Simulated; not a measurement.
For Ge2Sb2Te5 (model structure, R-3m, No. 166, 9 atoms in the primitive cell; a and c refer to the hexagonal cell), PBE-D3(BJ) (plane waves, PAW) gives:

| Property | Result |
|---|---|
| equilibrium lattice constant a | 4.215 Å |
| lattice parameter c | 51.607 Å |
| cohesive energy | 3.29 eV/atom |
| band gap | 0.24 eV |

The PBE-D3(BJ) runs warned that an interatomic distance lies near a switch of the dispersion term, which can move the cell.

Question: What does r²SCAN+rVV10 (PAW) give for the same quantities?

Answer: 
- lattice constant a: 4.235 Å (grows by 0.5 %)
- lattice parameter c: 52.350 Å (grows by 1.4 %)
- cohesive energy: 3.00 eV/atom (decreases by 0.29 eV/atom)
- band gap: 0.38 eV (increases by 0.14 eV)

Changes are worked out from the printed values.

Unless a cell is named, each level is at its own relaxed cell (PBE-D3(BJ) 29.40, r²SCAN+rVV10 30.12 Å³/atom).

Levels without +SOC leave out spin–orbit coupling, which shifts energies and cells of such heavy elements.

Spin–orbit coupling is included only where a level's name says +SOC; with heavier elements it mostly lowers gaps and can invert bands. Density-functional gaps are differences of (generalised) Kohn–Sham levels.

The program's density-functional and Hartree–Fock values are scalar-relativistic unless marked +SOC, with PAW data made under PBE.

A model structure was made by putting elements into a prototype or built by hand; it is no filed structure, need not be a known phase, and can be a saddle point held by its symmetry.
